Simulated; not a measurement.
Reference: Mg2Ge (Fm-3m), r2SCAN with spin-orbit coupling, rigid bands (plane waves, PAW); axes and stresses refer to this cell.

```
Mg2Ge
1.0
    0.00000     3.18342     3.18342
    3.18342     0.00000     3.18342
    3.18342     3.18342     0.00000
Mg Ge
2 1
Direct
  0.75000   0.75000   0.75000
  0.25000   0.25000   0.25000
  0.00000   0.00000   0.00000
```

The band gap is 0.38 eV. The hole conductivity mass is 0.45 mₑ and the Seebeck coefficient, p-type 1e19 cm⁻³ comes out as 310 μV/K.

**Question.** After one change the values are band gap 0.27 eV; hole conductivity mass 0.42 mₑ; Seebeck coefficient, p-type 1e19 cm⁻³ 286 μV/K. Which change was made?
A) uniaxial stress zz = 2 GPa (compression positive)
B) uniaxial stress zz = -2 GPa (compression positive)
C) uniaxial stress along [110] of 1 GPa (compression positive)

**Answer.** A, uniaxial stress zz = 2 GPa (compression positive)

Masses are for dilute carriers at 300 K, harmonic means over directions unless an axis is named. Seebeck coefficients are for the stated density at 300 K, with one relaxation time for all states and whether or not that doping can be reached. Stresses and pressures are the targets of the relaxation.  The structure type is held under load, also where the real crystal would transform.
